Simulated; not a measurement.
Functionals compared on SiH3 on the (0001) surface of wurtzite GaN (2x2 N adatom at H3; a constructed slab, bottom: 3 H on 4 bottom sites), one in a cell of 36 Å², started at the site 'over Ga at depth 1.1 Å #2', in the program (plane waves, PAW). The structure was relaxed with PBE; the other rows are single points on it, each with its references at the same level. Cutoff 420 eV (500 eV for r2SCAN). The points keep PBE's geometry, so the relaxation of a polaron and the settling of charge on one site are left out.

Host crystal: wurtzite GaN, with a band gap (PBE, scalar-relativistic without spin-orbit coupling).

Model: 48-atom slab, 13.4 Å thick at the start with caps and adatoms under the adsorbate (thin: gaps and levels are the slab's own), 4x4x1 mesh, Fermi-Dirac 0.01 eV, dipole correction, 23 atoms held, the rest relaxed; no symmetry held; spin-polarised, no spin-orbit, no U, no dispersion correction. The slab shows no gap over 0.04 eV on its mesh. The starting moment vanished. At the end it is bonded to N. In PBE it is, or lies within 0.03 eV of, the lowest of the starts that converged. These notes are the PBE run's. r2SCAN: The program's check for a lower electronic state was not made. Adsorption energies are against SiH4(g) − ½ H2(g). A negative adsorption energy means that the adsorbate is more stable on the surface than in its reference.

```json
[
 {"functional": "PBE", "adsorption energy (eV)": "-1.75"},
 {"functional": "RPBE", "adsorption energy (eV)": "-1.55"},
 {"functional": "r2SCAN", "adsorption energy (eV)": "-1.88"}
]
```

The program is a first-principles code.
